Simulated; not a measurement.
The reference is SiO₂ (space group P4_2/nmc, No. 137; a = 2.8211 Å, c = 8.6033 Å). Axes: x, y, z lie along a, b, c of the conventional cell.

The change: biaxial strain +2.88 %, plane normal [001] (Cartesian); in-plane vectors clamped, the third vector and the atoms free.

Levels (PAW): PBEsol (420 eV, no SOC); HSE06 (420 eV, no SOC).

The geometry is relaxed with PBEsol.

| Item | Result |
|---|---|
| PBEsol lowest conduction level above the VBM at special points | Γ 4.49 eV; Z 5.24 eV; M 7.18 eV |

How does going to HSE06 change the lowest conduction level above the VBM at special points?

The lowest conduction level above the VBM at special points becomes Γ 6.50 eV; Z 7.29 eV; M 9.24 eV (PBEsol: Γ 4.49 eV; Z 5.24 eV; M 7.18 eV).

Single-point levels were not relaxed again; they use the geometry named. The hybrid gap comes from the SCF mesh plus the semilocal run's edge points and a few special points and is an upper bound. Each relaxation kept the symmetry of its starting cell; stability was not tested. SiO2 in this structure type is a model phase that may not exist.
